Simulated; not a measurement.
**N on the 1x1 (110) surface of bcc W, one in a 1x1 cell, started at the site 'bridge W-W (span 3.2 Å)'**

These are PBE (plane waves to 420 eV, PAW) values and carry that method's errors.

Model: 5-atom slab, 6.6 Å thick at the start under the adsorbate (thin: gaps and levels are the slab's own), 12x12x1 mesh, Fermi-Dirac 0.1 eV, dipole correction, 2 atoms held, the rest relaxed; symmetry of the start imposed; no spin, no spin-orbit, no U, no dispersion correction. At the end it is bonded to 4 W. In PBE this state lies 0.61 eV over the lowest of the starts that converged ('hollow W-W-W').

- adsorption energy against ½ N2(g): -0.29 eV
- work function of the top face: 6.23 eV
- change of the work function: 1.41 eV
- change of the step from the bottom to the top vacuum level, against the clean slab: 1.48 eV
- energy released by relaxation: 2.20 eV
- height of the binding atom over the mean of the host atoms within 0.3 Å of the top one: 1.072 Å
- distance from the binding atom to the nearest W of each layer: 1.92 Å (top layer, the two bridged atoms; its other two W neighbours in that layer lie farther off), 3.41 Å (second layer), 5.87 Å (third layer)
- largest move of a host atom: 0.14 Å
- cost: about one core-minute (a rough figure)

A negative adsorption energy means that the adsorbate is more stable on the surface than in its reference.
